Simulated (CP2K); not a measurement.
CP2K run on In3Ru (P4_2/mnm, 16 atoms in the cell): self-consistent single point

Method of the run: PBEsol, GPW, DZVP-MOLOPT-SR-GTH basis, GTH-PBE potentials (GTH_POTENTIALS) run with CP2K.

Input:

```
&GLOBAL
  PROJECT scf
  RUN_TYPE ENERGY_FORCE
  PRINT_LEVEL MEDIUM
&END GLOBAL
&FORCE_EVAL
  METHOD Quickstep
  STRESS_TENSOR ANALYTICAL
  &DFT
    BASIS_SET_FILE_NAME BASIS_MOLOPT
    POTENTIAL_FILE_NAME GTH_POTENTIALS
    &QS
      METHOD GPW
      EPS_DEFAULT 1E-10
    &END QS
    &MGRID
      CUTOFF 500
      REL_CUTOFF 40
      NGRIDS 5
    &END MGRID
    &SCF
      SCF_GUESS ATOMIC
      EPS_SCF 1E-7
      MAX_SCF 100
      ADDED_MOS 35
      &DIAGONALIZATION
        ALGORITHM STANDARD
      &END DIAGONALIZATION
      &MIXING
        METHOD BROYDEN_MIXING
        ALPHA 0.2
        NBUFFER 10
        BETA 1
      &END MIXING
      &SMEAR ON
        METHOD FERMI_DIRAC
        ELECTRONIC_TEMPERATURE [K] 580.23
      &END SMEAR
    &END SCF
    &KPOINTS
      SCHEME MONKHORST-PACK 3 3 3
    &END KPOINTS
    &XC
      &XC_FUNCTIONAL
        &PBE
          PARAMETRIZATION PBESOL
        &END PBE
      &END XC_FUNCTIONAL
    &END XC
    &PRINT
      &MO
        EIGENVALUES T
        OCCUPATION_NUMBERS T
        NDIGITS 8
        FILENAME mo
        &EACH
          QS_SCF 0
        &END EACH
        ADD_LAST NUMERIC
      &END MO
      &MULLIKEN ON
      &END MULLIKEN
    &END PRINT
  &END DFT
  &SUBSYS
    &CELL
      A 6.95763100 0.00000000 0.00000000
      B 0.00000000 6.95763100 0.00000000
      C 0.00000000 0.00000000 7.23974300
      PERIODIC XYZ
    &END CELL
    &COORD
      SCALED
      In       0.15528000     0.15528000     0.26350000
      In       0.84472000     0.84472000     0.73650000
      In       0.34472000     0.65528000     0.76350000
      In       0.65528000     0.34472000     0.23650000
      In       0.84472000     0.84472000     0.26350000
      In       0.15528000     0.15528000     0.73650000
      In       0.65528000     0.34472000     0.76350000
      In       0.34472000     0.65528000     0.23650000
      In       0.50000000     0.00000000     0.00000000
      In       0.50000000     0.00000000     0.50000000
      In       0.00000000     0.50000000     0.50000000
      In       0.00000000     0.50000000     0.00000000
      Ru       0.65590000     0.65590000     0.00000000
      Ru       0.34410000     0.34410000     0.00000000
      Ru       0.84410000     0.15590000     0.50000000
      Ru       0.15590000     0.84410000     0.50000000
    &END COORD
    &KIND In
      BASIS_SET DZVP-MOLOPT-SR-GTH
      POTENTIAL GTH-PBE-q13
    &END KIND
    &KIND Ru
      BASIS_SET DZVP-MOLOPT-SR-GTH
      POTENTIAL GTH-PBE-q16
    &END KIND
  &END SUBSYS
  &PRINT
    &FORCES ON
    &END FORCES
    &STRESS_TENSOR ON
    &END STRESS_TENSOR
  &END PRINT
&END FORCE_EVAL
```

Output, abridged:

```
 GLOBAL| Method name                                                        CP2K
 GLOBAL| Project name                                                        scf
 GLOBAL| Run type                                                   ENERGY_FORCE

 CELL| Volume [angstrom^3]:                                           350.466034
 CELL| Vector a [angstrom]:       6.958     0.000     0.000   |a| =     6.957631
 CELL| Vector b [angstrom]:       0.000     6.958     0.000   |b| =     6.957631
 CELL| Vector c [angstrom]:       0.000     0.000     7.240   |c| =     7.239743
 CELL| Angle (b,c), alpha [degree]:                                    90.000000
 CELL| Angle (a,c), beta  [degree]:                                    90.000000
 CELL| Angle (a,b), gamma [degree]:                                    90.000000
 CELL| Numerically orthorhombic:                                             YES
 CELL| Periodicity                                                           XYZ

 DFT| Spin restricted Kohn-Sham (RKS) calculation                            RKS
 DFT| Multiplicity                                                             1
 DFT| Number of spin states                                                    1
 DFT| Charge                                                                   0
 DFT| XC density smoothing                                                  NONE
 DFT| XC derivatives                                                          PW

 QS| Method:                                                                 GPW
 QS| Density plane wave grid type                        NON-SPHERICAL FULLSPACE
 QS| Number of grid levels:                                                    5
 QS| Density cutoff [a.u.]:                                                250.0
 QS| Multi grid cutoff [a.u.]: 1) grid level                               250.0
   [... lines left out ...]
 BRILLOUIN|     9           0.07407       -0.33333        0.33333        0.33333
 BRILLOUIN|    10           0.07407        0.00000       -0.33333       -0.33333
 BRILLOUIN|    11           0.07407        0.00000       -0.33333        0.00000
 BRILLOUIN|    12           0.07407        0.00000       -0.33333        0.33333
 BRILLOUIN|    13           0.07407        0.00000        0.00000       -0.33333
 BRILLOUIN|    14           0.03704        0.00000        0.00000        0.00000
 *******************************************************************************

 Extrapolation method: initial_guess

 Re-scaling the density matrix to get the right number of electrons
                  # Electrons              Trace(P)               Scaling factor
                          220               220.000                        1.000

 Number of electrons:                                                        220
 Number of occupied orbitals:                                                110
 Number of molecular orbitals:                                               145

 Number of orbital functions:                                                404
 Number of independent orbital functions:                                    404
 SCF WAVEFUNCTION OPTIMIZATION

  Step     Update method      Time    Convergence         Total energy    Change
     1 NoMix/Diag. 0.20E+00      -     1.46887899     -1055.4002303921 -1.06E+03
     2 Broy./Diag. 0.20E+00      -     0.03016795     -1059.1888301009 -3.79E+00
     3 Broy./Diag. 0.20E+00      -     0.14876996     -1054.2499193862  4.94E+00
     4 Broy./Diag. 0.20E+00      -     0.00677025     -1052.3155462906  1.93E+00
     5 Broy./Diag. 0.20E+00      -     0.00364240     -1052.5922985424 -2.77E-01
     6 Broy./Diag. 0.20E+00      -     0.00294631     -1052.9989018486 -4.07E-01
     7 Broy./Diag. 0.20E+00      -     0.00106847     -1053.2001850057 -2.01E-01
   [... 7 lines left out ...]
    15 Broy./Diag. 0.20E+00      -     0.00000057     -1053.1869275348  6.03E-05
    16 Broy./Diag. 0.20E+00      -     0.00000080     -1053.1869111725  1.64E-05
    17 Broy./Diag. 0.20E+00      -     0.00000014     -1053.1869048176  6.35E-06
    18 Broy./Diag. 0.20E+00      -     0.00000012     -1053.1869038248  9.93E-07
    19 Broy./Diag. 0.20E+00      -     0.00000007     -1053.1869061485 -2.32E-06
  *** SCF run converged in    19 steps ***

  Electronic density on regular grids:       -219.9999999953        0.0000000047
  Core density on regular grids:              219.9999999813       -0.0000000187
  Total charge density on r-space grids:       -0.0000000139
  Total charge density g-space grids:          -0.0000000139

  Overlap energy of the core charge distribution:               0.00000000018531
  Self energy of the core charge distribution:              -1751.19099433967494
  Core Hamiltonian energy:                                    494.06782989847164
  Hartree energy:                                             332.45108973712422
  Exchange-correlation energy:                               -128.51475592738853
  Electronic entropic energy:                                  -0.00007551716478
  Fermi energy:                                                 0.32010826712737

  Total energy:                                             -1053.18690614850425
  Total energy (extrapolated to T->0):                      -1053.18686838992176

                     Mulliken Population Analysis

 #  Atom  Element  Kind  Atomic population                           Net charge
       1     In       1         12.848879                              0.151121
       2     In       1         12.848879                              0.151121
       3     In       1         12.848876                              0.151124
       4     In       1         12.848877                              0.151123
       5     In       1         12.848877                              0.151123
       6     In       1         12.848875                              0.151125
       7     In       1         12.848875                              0.151125
       8     In       1         12.848872                              0.151128
       9     In       1         12.690239                              0.309761
      10     In       1         12.690236                              0.309764
      11     In       1         12.690230                              0.309770
      12     In       1         12.690231                              0.309769
   [... lines left out ...]
 FORCES|      7  6.22272947E-04 -6.22194338E-04 -1.18130680E-03   1.47303604E-03
 FORCES|      8 -6.22292988E-04  6.22200588E-04  1.18132302E-03   1.47306016E-03
 FORCES|      9  5.95030208E-09 -3.24500092E-08  1.20852167E-08   3.51349065E-08
 FORCES|     10  8.58610919E-09  1.56361064E-08  1.12271638E-08   2.10774358E-08
 FORCES|     11  7.62221550E-09 -8.81833365E-09  5.93890269E-09   1.30817332E-08
 FORCES|     12  1.02711149E-08 -1.70767080E-08 -7.14518306E-09   2.11698701E-08
 FORCES|     13 -3.19086792E-03 -3.19085268E-03 -2.96826353E-08   4.51255791E-03
 FORCES|     14  3.19089152E-03  3.19085835E-03 -2.96285199E-10   4.51257861E-03
 FORCES|     15  3.19076566E-03 -3.19083582E-03 -1.03728612E-08   4.51247368E-03
 FORCES|     16 -3.19081263E-03  3.19081209E-03 -4.45122534E-09   4.51249012E-03
 FORCES| Sum    -3.09987491E-11 -1.03691159E-10 -7.20820441E-11
 FORCES| Total atomic force                                       1.30033072E-10

 STRESS| Analytical stress tensor [bar]
 STRESS|                        x                   y                   z
 STRESS|      x        2.19608952641E+04  -5.15685757307E-03   6.42902685078E-03
 STRESS|      y       -5.15685757307E-03   2.19609670436E+04  -1.77219815442E-03
 STRESS|      z        6.42902685078E-03  -1.77219815442E-03   1.67526036494E+04
 STRESS| 1/3 Trace                                             2.02248219857E+04
```

The run converged in 19 iterations.

The starting cell comes from a database of computed structures (which also holds hypothetical and non-ambient phases and stackings), without a prior relaxation at this level. Its lattice was rescaled by a random factor within 2.5 % of one. Values carry the incompleteness of an atom-centred basis. The potentials were made for another functional than the one used.

Cost on one core of a shared machine: roughly 4 min.
